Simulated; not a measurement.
PBE against r2SCAN: SnO2, uniaxial stress, 2 GPa compression along x

Consider SnO2 in the rutile structure (space group P4_2/mnm, No. 136; a = 4.828 Å, c = 3.238 Å). Axes: x, y, z lie along a, b, c of the conventional cell.

(Cell as relaxed with PBE.)

Levels (PAW, earlier PAW set): PBE (420 eV, no SOC); r2SCAN (500 eV, no SOC).

Each level relaxes its own structure.

```tsv
base	PBE	r2SCAN
volume per atom	12.58 Å³	12.08 Å³
lattice parameter a	4.828 Å	4.759 Å
band gap	0.68 eV	1.79 eV
```

One thing is altered: uniaxial stress, 2 GPa compression along x; all other stress components relax to zero.

| quantity | PBE | r2SCAN |
|---|---|---|
| band gap | 0.73 eV | ___ |
| mean lateral Poisson ratio | 0.36 | ___ |
| electron mass | 0.16 mₑ along z, 0.17 mₑ across (at Γ) | ___ |

Task: Given the PBE results, estimate those of r2SCAN.

Result: 
- band gap, r2SCAN: 1.83 eV
- mean lateral Poisson ratio, r2SCAN: 0.37
- electron mass, r2SCAN: 0.20 mₑ along z, 0.23 mₑ across (at Γ)

PBE's band gap lies 1.10 eV below r2SCAN's. Neither level is exact; r2SCAN is the comparison here, not a measurement.

Load acts through the strain it causes; cell and atoms are relaxed under it. Masses are band curvatures over ±0.01 Å⁻¹ around the edge. Stability under load was not tested beyond the relaxation. The base started in Pnnm and relaxed to P4_2/mnm at this level.
